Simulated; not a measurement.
**Unnamed-code run on CrNi3Sb4 (P-3m1, 8 atoms in the cell): self-consistent single point**

Method: PBEsol, PAW files made with PBE (plane waves; the unnamed code).

The input file:

Unnamed-code input:
```yaml
# CrNi3Sb4
crystal:
  lattice:
    - [3.963012, 0.000000, 0.000000]
    - [-1.981506, 3.432069, 0.000000]
    - [0.000000, 0.000000, 10.426958]
  atoms:
    - { symbol: Cr, position: [0.000000, 0.000000, 0.500000], spin: 3.0 }
    - { symbol: Ni, position: [0.000000, 0.000000, 0.000000] }
    - { symbol: Ni, position: [0.000000, 0.000000, 0.752580] }
    - { symbol: Ni, position: [0.000000, 0.000000, 0.247420] }
    - { symbol: Sb, position: [0.666667, 0.333333, 0.359220] }
    - { symbol: Sb, position: [0.333333, 0.666667, 0.640780] }
    - { symbol: Sb, position: [0.666667, 0.333333, 0.878770] }
    - { symbol: Sb, position: [0.333333, 0.666667, 0.121230] }
kpoints:
  mp_grid:
    grid: [6, 6, 2]
hamiltonian:
  xc: pbesol
  pseudopotentials:
    paw: { folder: ./paw }
    kind: paw
magnetization:
  spin_polarized: true
scf:
  occupations:
    method: methfessel_paxton
    width: 0.1 eV
output:
  forces: true
  eigenvalues: true
  stress: true
```

Log, with long lists cut:

```
WARN the atoms were moved onto the symmetric positions of the space group found under crystal.symmetry.tolerance 1.0e-5 (fractional …
WARN basis.ecutwfc = 420 eV, the default
WARN dft: RAYON_NUM_THREADS=1 ignored (pool sized by the plan → 1); use --threads N
Pseudopotentials: kind: paw
Pseudopotential: Cr, paw, valence charge 14
Pseudopotential: Ni, paw, valence charge 18
Pseudopotential: Sb, paw, valence charge 15
Crystal: 8 atoms, lattice volume = 141.821 Å³
Basis set: ecut = 420 eV, 2807 PW (Γ), exchange–correlation on 54×54×144 points (8 copies of the dense FFT grid, shifted against one another)
Bands: 79, of which v1, the nominal top of the filled ones, is band 64 counted from 1 (63 counted from 0)
Symmetry: 12 space group operations
Space group: P-3m1 (ITA 164), of the structure as read, at distance tolerance 5.2e-5 Å
Magnetic group: BNS 164.85 (UNI 1315), of the structure as read, at distance tolerance 5.2e-5 Å
k-points: 14 of 72
PAW frozen core: Cr, regenerated for the run's functional, and the local potential with it
PAW frozen core: Ni, regenerated for the run's functional, and the local potential with it
PAW frozen core: Sb, regenerated for the run's functional, and the local potential with it
Initial density: superposition of atomic densities (chi_scale 0.1, normalization cell)
Starting moments: Σ|m| = 3 μB on 1 of 8 sites
Initial wavefunctions: pseudopotential atomic-orbital guess
Eigensolver: davidson
Functional: x = pbesol(κ = 0.804, μ = 0.12345679012345678), c = pbesol(β = 0.046)
SCF iter   1: F=—  HF=-46393.624893 eV  |F-HF|=—  |Δ(HF+E_count)|=         —  Δρ=4.49e-2 (↑4.49e-2 ↓2.43e-2)  dr2=8.24e0  dr2_m=2.68e-1  M=2.373 μB ∫|m|=2.721 μB  β_m=0.30  ethr=3.10e-3  ⟨swp⟩=6.2  Hψ=8515  notcnv=0  defer=14
Mixer restart at iter 1: flushing history
all-band conjugate gradients solve this SCF's bands
preconditioner: auto → Kerker (q_TF=auto, 2.682 Å⁻¹)
spin=Collinear: Kerker preconditioning applied to the charge; magnetization (m = ρ↑ − ρ↓) channel mixes plain (no charge-response kernel on spin).
SCF iter   2: F=—  HF=-46395.483072 eV  |F-HF|=—  |Δ(HF+E_count)|=    1.86e0  Δρ=2.07e-2 (↑2.00e-2 ↓2.07e-2)  dr2=3.79e0  dr2_m=5.21e-2  M=2.730 μB ∫|m|=3.121 μB  β_m=0.45  ethr=3.10e-3  ⟨swp⟩=2.7  Hψ=4258  notcnv=0  defer=203
   [... lines left out ...]
SCF iter  17: F=—  HF=-46398.267753 eV  |F-HF|=—  |Δ(HF+E_count)|=   1.82e-7  S|Δr|=    0.00e0  Δρ=1.28e-5 (↑1.16e-5 ↓1.28e-5)  dr2=2.35e-6  dr2_m=9.05e-8  M=3.023 μB ∫|m|=3.548 μB  β_m=0.48  ethr=5.34e-9  ⟨swp⟩=1.1  Hψ=2007  notcnv=0  defer=211
SCF iter  18: F=—  HF=-46398.267753 eV  |F-HF|=—  |Δ(HF+E_count)|=   1.24e-8  S|Δr|=    0.00e0  Δρ=1.62e-5 (↑1.62e-5 ↓1.28e-5)  dr2=2.66e-6  dr2_m=5.24e-8  M=3.023 μB ∫|m|=3.548 μB  β_m=0.49  ethr=1.83e-9  ⟨swp⟩=1.2  Hψ=2008  notcnv=0  defer=211
SCF iter  19: F=—  HF=-46398.267753 eV  |F-HF|=—  |Δ(HF+E_count)|=   1.04e-7  S|Δr|=    0.00e0  Δρ=5.51e-6 (↑5.51e-6 ↓4.01e-6)  dr2=2.14e-7  dr2_m=5.28e-9  M=3.023 μB ∫|m|=3.548 μB  β_m=0.54  ethr=1.83e-9  ⟨swp⟩=1.1  Hψ=2002  notcnv=0  defer=211
SCF iter  20: F=-46398.267753 eV  HF=-46398.267753 eV  |F-HF|=4.83e-8  |Δ(HF+E_count)|=   2.46e-9  S|Δr|=    0.00e0  Δρ=2.87e-6 (↑2.87e-6 ↓1.31e-6)  dr2=5.45e-8  dr2_m=2.57e-9  M=3.023 μB ∫|m|=3.548 μB  ethr=7.81e-11  ⟨swp⟩=10.5  Hψ=9209  notcnv=0
SCF 1 converged in 20 iterations: F = -46398.267753 eV  dr2 = 5.45e-8
Stability not checked (fill_not_monotonic)
SCF converged after 20 iterations
Magnetization: 3.0227 μB (65.5114 up, 62.4886 down)
Absolute magnetization: 3.5670 μB (∫|ρ↑−ρ↓|, with the PAW one-centre terms)
Spin contamination: 0.3128 ħ² per cell (⟨S²⟩ above its minimum at these occupations)
Per-site moments (μB) at R_I (Å): [(2.7620329011813505, 1.0863769338015001), (-0.019806234938137674, 1.0641831536985), (0.07243765913843087, 1.0592571216967779), (0.07243765913843195, 1.0592571216967774), (-0.05088742690749237, 1.0592571216967774), [...]
Free energy (F): -46398.267753 eV
Harris-Foulkes:  -46398.267753 eV  (|F-HF|=4.83e-8)
Internal energy: -46398.269432 eV  (E = F + TS)
E sigma→0 (E₀):  -46398.268173 eV
Entropy (-TS):   0.001680 eV (0.210 meV/atom)
Fermi energy:    14.863829 eV
--- Per-component energies (eV) ---
  E_band       = -1629.970469
  E_kinetic    = 1990.339751
  E_local      = -17856.429224  (includes V_loc(G=0)·N_el)
  E_nonlocal   = 1277.050571
  E_hartree    = 8715.862990
  E_xc         = -845.653754
  E_vxc        = -948.699438  (∫ρ·V_xc dr)
  E_paw        = -23948.704734  (= ΣΔE_a)
  E_vpaw       = -3523.960316  (= ΣTr[D̂ρ^β])
  E_aug_tail   = 0.003978  (compensation charges beyond the density's cutoff)
  E_ewald      = -15732.818298
  E_core_change = 2.079288  (= ΣΔE_core)
  E_smearing   = 0.001680  (= −TS)
  E_closure    = -0.000000  (closes the sum)
  Σ components = -46398.267753   (vs F -46398.267753, Δ=0.00e0)
--- Forces (eV/Å), atoms counted from 1 ---
  atom   1  Cr     0.00000000    -0.00000000     0.00000000
  atom   2  Ni     0.00000000     0.00000000     0.00000000
  atom   3  Ni     0.00000000    -0.00000000     0.15874205
  atom   4  Ni     0.00000000     0.00000000    -0.15874205
  atom   5  Sb    -0.00000000    -0.00000000     0.14946434
  atom   6  Sb    -0.00000000     0.00000000    -0.14946434
   [... lines left out ...]
  max |Σ_I F_I| component: 2.43e-17 eV/Å
--- Stress (GPa, compression-positive) ---
       -1.272848      -0.000000       0.000000
        0.000000      -1.272848      -0.000000
       -0.000000      -0.000000      -1.543717
  P = ⅓ Tr σ = -1.3631 GPa (-13.631 kbar)
  The stress holds the Pulay correction. Without it, at fixed plane waves, as pw.x and ABINIT print it: P = -1.4020 GPa
--- Band table (eV; the first three rows and the last of 28) ---
  k-point 0 ↑: bands = ["-88.2950", "-88.2950", "-88.0727", "-57.4949", "-48.8611", "-48.8579", "-48.8559", "-48.8559", "-48.8559", "-48.8559", "-48.6595", "-48.6595", "-48.5985", "-29.0132", "-28.9861", "-28.9861", "-14.3445", "-14.3445", [...]
  k-point 1 ↑: bands = ["-88.2950", "-88.2950", "-88.0727", "-57.4949", "-48.8610", "-48.8580", "-48.8559", "-48.8559", "-48.8559", "-48.8559", "-48.6595", "-48.6595", "-48.5985", "-29.0132", "-28.9861", "-28.9861", "-14.3445", "-14.3445", [...]
  k-point 2 ↑: bands = ["-88.2950", "-88.2949", "-88.0727", "-57.4949", "-48.8611", "-48.8579", "-48.8560", "-48.8560", "-48.8559", "-48.8559", "-48.6596", "-48.6595", "-48.5985", "-29.0131", "-28.9874", "-28.9864", "-14.3453", "-14.3453", [...]
  k-point 13 ↓: bands = ["-88.1947", "-88.1946", "-88.0980", "-54.6601", "-48.7733", "-48.7733", "-48.7733", "-48.7733", "-48.7387", "-48.7323", "-48.6901", "-48.6901", "-48.6083", "-26.3201", "-26.1453", "-26.1453", "-14.3522", "-14.3339", [...]
```

The run converged in 20 iterations.

The starting cell comes from a database of computed structures (which also holds hypothetical and non-ambient phases and stackings), without a prior relaxation at this level. Its lattice was rescaled by a random factor within 2.5 % of one. Spin-orbit coupling is off. With one magnetic atom in the cell only a parallel order is possible. The unnamed code's pressure includes its estimate of the finite-basis (Pulay) stress.
